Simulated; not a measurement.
This concerns the energy of the reaction as written. Reaction: 2 S (Fddd) + Zr (hcp) → cell A. The sign is products less reactants.

Cell A: a layer of ZrS2 (CdI2 type, P-3m1), 3 atoms, hexagonal cell of 3.63 Å (11.4 Å²), symmetry P-3m1 within 0.02 Å, 2.9 Å thick under 16 Å of vacuum, in-plane vectors held at the crystal's; planes from bottom to top: S | Zr | S; all atoms within 0.5 Å of the crystal's sites, in a cell too small to show a reconstruction; spin state with PBE: run without spin, k-point mesh 9×9×1.
```xyz
3
Lattice="3.6347 0.0000 0.0000 -1.8173 3.1477 0.0000 0.0000 0.0000 18.7221" Properties=species:S:1:pos:R:3 pbc="T T T"
S      1.8173     1.0492     7.8966
Zr     0.0000     0.0000     9.3611
S      0.0000     2.0985    10.8255
```

Reference: S (Fddd), 32 atoms in the cell, k-point mesh 4×4×4 on the run's own vectors. Conventional cell: a = 10.321 Å, b = 12.692 Å, c = 24.375 Å, α = 90.00°, β = 90.00°, γ = 90.00°.

Reference: Zr (hcp, P6₃/mmc), 2 atoms in the cell, k-point mesh 24×24×12 on the run's own vectors. Conventional cell: a = b = 3.1825 Å, c = 5.1202 Å, α = β = 90.00°, γ = 120.00°.

Computed with an electronic-structure code (plane waves, PAW), the program's default PAW set, cutoff 500 eV. The structures are at rest with PBE+D3(BJ), within the held lattices; other levels are single points on them. Neutral cells; Fermi-Dirac smearing of at most 0.10 eV in the solids, energies taken to zero width. The lattices are those relaxed with PBE+D3(BJ), so at other levels the solids can be strained, which adds to the spread. Larger cells are relaxed from a start prepared with the learned potential CHGNet, on a coarser mesh till forces fall under 0.03 eV/Å, which some starts already meet. A dispersion term (D3(BJ), or D4 for r2SCAN) was computed beside these levels and is taken off wherever the name lacks it. Static lattices, no vibrational contributions. Cells are local rest points, mostly with their start's symmetry.

Task: Give the value at the level r2SCAN.

Result: -5.35 eV, for 2 S (Fddd) + Zr (hcp) → cell A.

Task: What do the other levels give, and how wide is the spread?

Result: 
```csv
Functional,value (eV),less r2SCAN
r2SCAN+D4,-5.27,0.08
```

The levels shown span 0.08 eV, from r2SCAN (-5.35) to r2SCAN+D4 (-5.27).

The program is a first-principles code.
